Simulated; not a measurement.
Step 1 of the relaxation of Zr on the B site in zinc-blende BN, charge 0: positions (Å) and forces (eV/Å). Computed with PBE, PAW (plane waves to 420 eV). 2×2×2 shifted k-points, spin-polarised from a moment of 1 μB. The relaxation began from the geometry relaxed at the charge before, with small random moves. Other starts of this defect can end lower.

```
64
Lattice="7.2497 0.0000 0.0000 0.0000 0.0000 -7.2497 0.0000 7.2497 0.0000" Properties=species:S:1:pos:R:3:forces:R:3 pbc="T T T"
Zr    -0.0178    -0.0253    -0.0029   -1.3577    0.8141    0.1000
B      0.0011     1.8569    -1.8673   -1.2370    0.4262    0.1203
B      1.8527     1.9032     0.0382    0.3078   -1.1219   -0.4341
B      1.8658    -0.0342    -1.8458    0.2682    0.4911   -0.7173
N      0.8829     2.6957    -0.9020    0.5033    1.3206    0.1392
N      0.9241     0.9341    -2.7084   -0.2268   -1.1561   -0.7965
N      2.7482     0.9275    -0.9167   -0.7831   -0.7895    0.2436
N      2.7219     2.7254    -2.7204    0.0420    0.1372   -0.3828
B     -0.0337     3.6427     0.0045    0.2143   -1.1168   -0.5329
B      0.0385     5.4084    -1.8986   -0.0954   -0.8365    0.5782
B      1.8454     5.3615    -0.0182    0.1119    0.9982   -0.6777
B      1.8159     3.6231    -1.8273   -0.1598   -0.6234    0.4587
N      1.0702     6.1570    -1.1240    2.0546   -0.9520   -0.3276
N      0.9237     4.4865    -2.7288   -0.4454    0.4267   -1.3093
N      2.7226     4.4820    -0.9115    0.5895    0.6286   -0.0080
N      2.7466     6.3563    -2.7908    0.1451   -0.5045    1.1622
B      0.0078    -0.0188    -3.6541    0.2934    0.7848    0.7579
B      0.0333     1.9047    -5.3595   -0.3056   -1.6861   -1.3319
B      1.8255     1.8302    -3.6206    0.0132   -0.1304    0.1849
B      1.8583     0.0627    -5.3719    0.3496   -0.6474   -1.2895
N      0.8787     2.7581    -4.4841    1.3933    0.2181   -0.4696
N      1.1083     1.0921    -6.1825   -0.0613    1.5328    1.9402
N      2.7589     0.9143    -4.5381   -0.1126    0.5082    1.5726
N      2.7794     2.7516    -6.3649   -1.2593    0.3587    0.9935
B     -0.0035     3.6336    -3.6339   -0.1382    0.0812    0.9917
B     -0.0425     5.3576    -5.4007    0.1754    0.8098    0.1336
B      1.8206     5.4323    -3.6453    0.1524   -0.1542    0.2795
B      1.8191     3.6466    -5.4330   -0.0278   -0.5330   -0.1506
N      0.9273     6.3263    -4.5379   -0.7266    0.6222   -0.2824
N      0.8735     4.5164    -6.3559    0.6032    0.2759    0.2501
N      2.7147     4.5331    -4.5344    0.0274    0.1223   -0.1741
N      2.7493     6.3651    -6.3632   -1.3185   -0.9285    0.4159
B      3.6188    -0.0206    -0.0285    0.3289    1.3444    0.9037
B      3.6182     1.8304    -1.8275    0.1560   -0.1774    0.1638
B      5.3782     1.9097    -0.0112    0.2611   -1.5150   -0.6429
B      5.3539     0.0109    -1.8977    1.2395    1.2775    1.1343
N      4.4998     2.7537    -0.9176   -0.3521    0.6180    0.0184
N      4.5008     0.9139    -2.7595   -0.4433   -0.1270   -0.3722
N      6.1473     1.1453    -1.1100   -0.4480   -1.1175   -0.3026
N      6.3361     2.7625    -2.7556    0.2084   -0.0739   -0.4161
B      3.6278     3.6316    -0.0014   -0.2236   -0.3685   -0.5735
B      3.6360     5.4352    -1.8218   -0.7212   -0.2985   -0.2642
B      5.3845     5.3970    -0.0129   -0.4321   -0.7777    1.2433
B      5.4279     3.6385    -1.8224   -0.0365   -0.4633   -0.2359
N      4.5053     6.3294    -0.8955    0.7726    0.4091   -1.1019
N      4.5276     4.5329    -2.7219    0.0627    0.3987   -0.1243
N      6.3194     4.5143    -0.9195    0.6345    0.9661    0.1200
N      6.3805     6.3585    -2.7244   -1.2966   -0.4072   -0.2278
B      3.6266     0.0016    -3.6300    0.0831    0.3938   -0.7321
B      3.6347     1.8283    -5.4384    0.2600   -0.2605   -0.2455
B      5.4253     1.8288    -3.6454    0.2327   -0.2524    0.3691
B      5.3907    -0.0499    -5.3735    0.0618    0.7936   -0.8579
N      4.5275     2.7204    -4.5378    0.0749    0.3704    0.2976
N      4.5439     0.9226    -6.3206   -0.1668   -0.7453   -1.0871
N      6.3339     0.8792    -4.5206    0.8106    0.6594   -0.3210
N      6.3174     2.7048    -6.3402    0.9033    1.4049    0.4260
B      3.6277     3.6346    -3.6315   -0.0767   -0.2853    0.0929
B      3.6130     5.4325    -5.4382    0.2243    0.1698   -0.3173
B      5.4257     5.4395    -3.6191    0.3534    0.0641   -0.0642
B      5.4276     3.6261    -5.4326   -0.2242   -0.2039    0.0659
N      4.5201     6.3554    -4.5294   -1.1973   -0.9168    1.6396
N      4.4745     4.4766    -6.3464    0.9862    1.1140    0.0195
N      6.3596     4.5281    -4.4863   -0.8372   -1.0333   -0.1422
N      6.1308     6.1220    -6.1413   -0.1881   -0.3369    0.0975
```

The cell's energy here lies 1.11 eV above the relaxed end, reached after 15 steps.
